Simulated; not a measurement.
Strongest site found for Li on several surfaces, against an atom of bcc Li.

Host crystals: wurtzite GaN, with a band gap; zinc-blende InP, with a band gap; rock-salt MgO, with a band gap; monolayer 1H WS2, with a band gap (PBE, scalar-relativistic without spin-orbit coupling).

Computed with PBE (plane waves to 420 eV, PAW).

Counted are starts at which the adsorbate stayed whole and on top. Thin slabs; no dispersion, zero-point or thermal terms; negative values mean that Li is held more strongly than in bcc Li, and positive ones more weakly, which doesn't rule out binding of a free Li atom.

| surface, area an adsorbate | bonded to | E_ads (eV) | shortest bond to the host (Å) |
|---|---|---|---|
| monolayer 1H WS2 basal plane, 79 Å² | 3 S + W | 0.23 | 2.35 |
| rock-salt MgO (100) (Mg + O on top), 36 Å² | 4 Mg + O | … | 1.85 |
| zinc-blende InP (110) (In + P on top), 50 Å² | 2 In + 2 P | -0.39 | 2.54 |
| fcc Cu (111), 23 Å² | 3 Cu | -0.44 | 2.52 |
| fcc Pd (111), 27 Å² | 3 Pd | -1.20 | 2.51 |
| fcc Al (111), 7 Å² | 3 Al | -0.17 | 2.78 |
| fcc Cu (111), 6 Å² | 3 Cu | … | 2.55 |
| hcp Co, ferromagnetic (0001), 22 Å² | 3 Co | -0.69 | 2.54 |
| wurtzite GaN (10-10) (Ga + N on top), 34 Å² | 2 Ga + 2 N | … | 2.00 |

Task: What belongs in the gaps?

Result: 
- rock-salt MgO (100) (Mg + O on top), 36 Å², E_ads (eV): 0.90
- fcc Cu (111), 6 Å², E_ads (eV): -0.07
- wurtzite GaN (10-10) (Ga + N on top), 34 Å², E_ads (eV): -0.60
